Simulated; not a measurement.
The parent structure is CdTe (space group P3_121, No. 152; a = 4.524 Å, c = 10.262 Å; a cell from a computed database, its experimental status unchecked). Axes: x lies along a and z along c of the hexagonal cell.

Perturbation: tensor shear ε_yz = +2.40 % (engineering shear γ = 0.0480); the atoms relax in the strained cell.

Levels (PAW): PBEsol (420 eV, no spin-orbit coupling); r2SCAN (500 eV, without spin-orbit coupling); HSE06 (420 eV, no spin-orbit coupling).

At the geometry relaxed with PBEsol, these levels gave the following band gaps, in shuffled order: (a) 0.11 eV, (b) 0.73 eV, (c) 1.00 eV.

### Question
Match each gap to its level.

### Answer
(a) PBEsol; (b) r2SCAN; (c) HSE06.

Single points use the geometry relaxed with PBEsol. The hybrid gap comes from the SCF mesh plus the semilocal run's edge points and a few special points and is an upper bound. With Te present, leaving out spin-orbit coupling can change the band edges. Stability against distortions was not tested. This is not the structure that CdTe has at room temperature and ambient pressure. The zero or small gap of CdTe can change with the level of theory.
